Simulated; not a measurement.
Consider this model of liquid or glassy (it is in mid-quench) tellurium (Te$_{56}$). The frame is taken from the quench, at a set temperature of 652 K (mean kinetic temperature of the ramp that ends there 710 K), run with the CHGNet potential and a short-range wall. The volume is set by the preparation, not predicted. It is a model cell: composition and starting density were chosen by hand, and all elements were melted together. Levels lie close to the Fermi energy in this frame, and no moments were tried. The stretch lasted under a few ps.

```
CELL_PARAMETERS angstrom
     12.69098     0.00000     0.00000
      0.00000    12.69098     0.00000
      0.00000     0.00000    12.69098
ATOMIC_POSITIONS crystal
  Te 0.58514 0.94498 0.37608
  Te 0.07296 0.47265 0.24505
  Te 0.03646 0.23378 0.51184
  Te 0.35360 0.39136 0.21799
  Te 0.29161 0.32971 0.01086
  Te 0.05648 0.52345 0.60529
  Te 0.61464 0.39373 0.67209
  Te 0.43335 0.15343 0.22556
  Te 0.62406 0.21235 0.11648
  Te 0.40408 0.06216 0.80137
  Te 0.41740 0.40224 0.49418
  Te 0.88627 0.59724 0.99995
  Te 0.21177 0.42716 0.44718
  Te 0.46412 0.03165 0.01212
  Te 0.22286 0.96335 0.10994
  Te 0.34557 0.63618 0.55018
  Te 0.14054 0.88855 0.31508
  Te 0.76396 0.80518 0.38972
  Te 0.36267 0.72007 0.88659
  Te 0.95211 0.29468 0.02941
  Te 0.70459 0.56711 0.51096
  Te 0.88042 0.30271 0.81709
  Te 0.68599 0.26737 0.40444
  Te 0.16393 0.29132 0.68967
  Te 0.93593 0.88714 0.72375
  Te 0.97357 0.66521 0.32687
  Te 0.91488 0.03883 0.24227
  Te 0.86112 0.10569 0.45264
  Te 0.90952 0.08716 0.99416
  Te 0.25084 0.90574 0.62359
  Te 0.91227 0.27808 0.24852
  Te 0.20821 0.12148 0.93003
  Te 0.41015 0.97989 0.48542
  Te 0.74132 0.74644 0.80868
  Te 0.04599 0.46176 0.90009
  Te 0.19323 0.85528 0.89271
  Te 0.82511 0.39315 0.48159
  Te 0.10790 0.64585 0.12512
  Te 0.71881 0.13506 0.64223
  Te 0.50350 0.73048 0.68417
  Te 0.63245 0.85013 0.10314
  Te 0.09967 0.77477 0.54228
  Te 0.56703 0.68176 0.98482
  Te 0.59246 0.95453 0.66116
  Te 0.46808 0.39453 0.85645
  Te 0.69562 0.00122 0.95871
  Te 0.78895 0.53763 0.76077
  Te 0.42628 0.61681 0.19180
  Te 0.21425 0.08134 0.43411
  Te 0.59059 0.41024 0.17487
  Te 0.37843 0.83175 0.19265
  Te 0.70334 0.62973 0.29202
  Te 0.89433 0.82651 0.95902
  Te 0.96425 0.11346 0.76197
  Te 0.21064 0.60037 0.76240
  Te 0.35418 0.21577 0.62097
```

The numbers are results of PBE-D3(BJ), scalar-relativistic without spin-orbit coupling, PAW (unnamed code default set, large-core Te) (plane waves to 420 eV), not measurements. Sampling: one k-point at (1/4, 1/4, 1/4); Fermi-Dirac width 0.1 eV; no spin polarisation. One k-point is coarse where levels lie close to the Fermi energy, as here: forces can move by some tenths of an eV/Å on a denser mesh.

Task: What static pressure (without the ions' kinetic part) does the frame have on this sampling and cutoff?

Result: 0.78 GPa

Task: Give the DFT forces beside those of the CHGNet potential, and the mean absolute difference of the components.

Result: 
| atom | Fx | Fy | Fz | Fx CHGNet | Fy CHGNet | Fz CHGNet |
|---|---|---|---|---|---|---|
| Te1 | 1.47 | -0.11 | -1.48 | 0.93 | -0.09 | -0.65 |
| Te2 | -0.21 | -0.91 | 0.11 | -0.16 | 0.00 | 0.17 |
| Te3 | -0.38 | 0.13 | 0.07 | 0.20 | -0.08 | -0.03 |
| Te4 | 0.05 | -0.36 | 0.34 | 0.15 | -0.08 | -0.25 |
| Te5 | -0.11 | 0.06 | -0.59 | 0.56 | 0.08 | -0.55 |
| Te6 | -0.18 | -0.04 | -0.03 | 0.31 | 0.19 | 0.10 |
| Te7 | -0.57 | 0.12 | 0.62 | -0.64 | 0.15 | 0.99 |
| Te8 | -0.20 | -0.26 | 0.42 | 0.19 | 0.10 | -0.20 |
| Te9 | 0.06 | -0.72 | -0.17 | -0.07 | -0.62 | -0.06 |
| Te10 | 0.03 | -0.19 | -0.06 | -0.06 | 0.12 | 0.06 |
| Te11 | 1.29 | 0.17 | 0.44 | 0.51 | 0.07 | 0.19 |
| Te12 | 0.38 | -0.56 | -0.12 | 0.23 | 0.07 | 0.02 |
| Te13 | -1.09 | 0.52 | -0.19 | -0.60 | 0.33 | -0.01 |
| Te14 | -0.13 | -0.28 | -0.14 | 0.05 | 0.14 | 0.02 |
| Te15 | -0.52 | 0.18 | -0.34 | -0.45 | 0.10 | -0.08 |
| Te16 | 0.28 | 0.32 | 0.30 | 0.35 | 0.08 | 0.20 |
| Te17 | -0.02 | 0.06 | 0.73 | -0.06 | 0.19 | 0.08 |
| Te18 | 0.88 | 1.10 | 0.60 | 0.40 | 0.54 | 0.34 |
| Te19 | 0.01 | 0.02 | 0.14 | 0.02 | -0.08 | -0.03 |
| Te20 | 0.18 | 0.99 | 0.88 | 0.23 | 0.63 | 0.42 |
| Te21 | -0.78 | 0.72 | 0.21 | -0.53 | 0.69 | 0.13 |
| Te22 | -0.85 | 1.30 | -0.90 | -0.50 | 0.65 | -0.30 |
| Te23 | -1.96 | -1.29 | -0.90 | -1.74 | -1.47 | -0.91 |
| Te24 | 0.25 | 0.26 | 0.61 | -0.08 | 0.15 | 0.22 |
| Te25 | 0.19 | -0.38 | -0.15 | -0.04 | -0.07 | 0.18 |
| Te26 | -0.03 | 0.42 | 0.24 | 0.22 | -0.08 | -0.30 |
| Te27 | -0.04 | 0.33 | -0.47 | -0.06 | 0.24 | 0.08 |
| Te28 | -0.33 | -1.03 | 0.15 | -0.12 | -0.52 | -0.05 |
| Te29 | 0.38 | -1.89 | 0.38 | -0.03 | -0.82 | 0.23 |
| Te30 | -0.41 | -0.15 | 1.35 | -0.31 | -0.04 | 0.34 |
| Te31 | 0.21 | -0.44 | 0.39 | 0.03 | -0.29 | 0.03 |
| Te32 | 0.17 | 0.45 | -0.50 | 0.18 | 0.15 | 0.01 |
| Te33 | -0.53 | 0.47 | 0.50 | -0.51 | 0.08 | 0.26 |
| Te34 | -0.97 | 0.42 | -0.47 | 0.09 | 0.04 | -0.23 |
| Te35 | 0.92 | 1.03 | -0.22 | 0.02 | 0.33 | 0.03 |
| Te36 | -0.94 | 0.51 | -0.09 | -0.25 | 0.21 | 0.04 |
| Te37 | 2.06 | 0.87 | 0.85 | 2.03 | 1.06 | 0.76 |
| Te38 | 0.08 | 0.63 | -0.77 | -0.17 | 0.19 | -0.03 |
| Te39 | -0.14 | 0.39 | 0.34 | -0.18 | -0.22 | -0.05 |
| Te40 | -0.11 | -0.39 | -0.39 | -0.18 | -0.03 | -0.32 |
| Te41 | 0.21 | -0.31 | 0.57 | 0.21 | 0.05 | 0.44 |
| Te42 | -0.36 | -0.25 | -0.58 | -0.24 | -0.08 | -0.05 |
| Te43 | 1.37 | -0.92 | -0.01 | 0.05 | -0.42 | -0.08 |
| Te44 | 0.07 | 0.19 | 0.40 | 0.14 | -0.01 | 0.07 |
| Te45 | 0.23 | 0.07 | -0.26 | -0.01 | -0.22 | -0.26 |
| Te46 | -0.21 | 0.22 | -0.46 | 0.00 | 0.27 | -0.29 |
| Te47 | -0.05 | -0.17 | 0.11 | -0.13 | -0.05 | 0.05 |
| Te48 | -0.15 | -0.10 | -0.07 | -0.08 | -0.17 | 0.08 |
| Te49 | -0.12 | 0.04 | -0.82 | -0.33 | -0.06 | -0.34 |
| Te50 | 0.16 | 1.18 | 0.41 | -0.13 | 0.72 | 0.15 |
| Te51 | 0.14 | -0.12 | 0.55 | 0.06 | -0.25 | 0.26 |
| Te52 | -0.55 | -0.92 | -0.69 | -0.19 | -0.52 | -0.34 |
| Te53 | 0.32 | 0.36 | 0.24 | 0.24 | -0.27 | -0.15 |
| Te54 | 0.57 | -1.03 | -0.62 | 0.24 | -0.97 | -0.26 |
| Te55 | -0.33 | -0.46 | -0.20 | -0.19 | -0.18 | -0.23 |
| Te56 | 0.33 | -0.26 | -0.27 | 0.41 | 0.05 | 0.10 |
(forces in eV/Å)
Mean absolute difference 0.286 eV/Å against an r.m.s. DFT component of 0.60 eV/Å.
